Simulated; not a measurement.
Several settings converged on NbAs (I4_1md, 4 atoms in the cell)

```
CELL_PARAMETERS angstrom
     -1.74194     1.74194     5.93455
      1.74194    -1.74194     5.93455
      1.74194     1.74194    -5.93455
ATOMIC_POSITIONS crystal
  Nb 0.74972 0.74972 0.00000
  Nb 0.49972 0.99972 0.50000
  As 0.16728 0.16728 0.00000
  As 0.91728 0.41728 0.50000
```

Base method: LDA (PW92), default PAW files made with PBE (plane waves).

Base settings: basis.ecutwfc = 420 eV; kpoints.mp_grid.grid = 9 9 9; hamiltonian.xc = lda; hamiltonian.pseudopotentials = {kind: paw} (the program's default PAW files); scf.occupations.method = gaussian; scf.occupations.width = 0.1 eV.

Core times come from one kind of shared machine, to one figure; runs under 30 s give none.

**Zone-centre phonons against the cutoff**

In this ladder: phonons.method = dfpt.

The mesh stays at the base's, so the ladder's end is converged at best in this setting alone.

Frequencies are those of the unrelaxed cell, without the LO-TO term of polar crystals.

Only quantities that move along the ladder and can be compared are tabulated.

```csv
basis.ecutwfc,highest zone-centre frequency (cm⁻¹),core time / last (rough)
210 eV,248.3,0.1
295 eV,250.8,0.4
355 eV,249.9,0.7
420 eV,249.7,1
```

Coarsest basis.ecutwfc that holds the highest zone-centre frequency within 1 cm⁻¹ of the last step, with all finer ones: 355 eV; the step before is off by 1.1 cm⁻¹.

**The force threshold of a relaxation**

On NbAs (Imm2, 4 atoms in the cell): one atom moved by 0.15 angstrom.

In this ladder: relax = atoms.

The mesh stays at the base's, so the ladder's end is converged at best in this setting alone.

Only quantities that move along the ladder and can be compared are tabulated.

```tsv
relax.f_tol	largest force left (eV/Å)	relaxation steps	core time / last (rough)
0.2 eV/Å	0.0305	4	0.3
0.05 eV/Å	0.0306	4	0.5
0.02 eV/Å	0.0007	5	0.6
0.001 eV/Å	0.0000	7	1
```

Coarsest relax.f_tol that holds the largest force left within 0.02 eV/Å of the last step, with all finer ones: 0.02 eV/Å; the step before is off by 0.031 eV/Å.

On the base run: the starting cell comes from a database of computed structures (which also holds hypothetical and non-ambient phases and stackings), without a prior relaxation at this level. Its lattice was rescaled by up to half a per cent. Spin polarisation is off. In the base run, with a pressure of about -11 GPa the cell is away from its equilibrium volume at this level.

Keys are those of the program.
